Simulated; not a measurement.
**Band offsets of AlAs against AlP**

Offsets in eV, AlAs less AlP, by the potential line-up in superlattices of n layers of AlP and m of AlAs; cells without a usable line-up are left out; lattices are PBE's; HSE06 edges stand on the PBE line-up; where a layer carries a field, the mean of both interfaces. Materials are held in the type named, stable or not.

Levels used, each named beside its values: PBE (plane waves to 420 eV, PAW); HSE06 (plane waves to 420 eV, PAW). Geometries and values that name no level are of the first. Scalar-relativistic, without spin–orbit coupling; PBE gaps are too small against experiment. HSE06 ran on meshes of its own (5×5×4, 5×4×5, 6×6×2); its edges and gaps are taken over the mesh and over extra points off it, mostly where PBE has its edges.

```csv
type and plane,in-plane lattice,n/m,interfaces,ΔEv PBE,ΔEc PBE,ΔEv HSE06,ΔEc HSE06
(1) zinc blende (001),AlP,6/6,plain,+0.57,+0.12,+0.60,+0.09
(2) zinc blende (001),GaAs,6/6,plain,+0.15,(withheld),+0.17,(withheld)
(3) zinc blende (110),AlAs,7/7,plain,+0.17,+0.28,+0.20,+0.26
(4) zinc blende (110),GaAs,7/7,plain,+0.17,+0.29,+0.19,+0.26
(5) zinc blende (111),AlP,4/5,plain,+0.69,+0.17,+0.73,+0.15
```

Problem. Complete the blanks.

Solution. 
- (2) zinc blende (001), ΔEc PBE: +0.41
- (2) zinc blende (001), ΔEc HSE06: +0.40
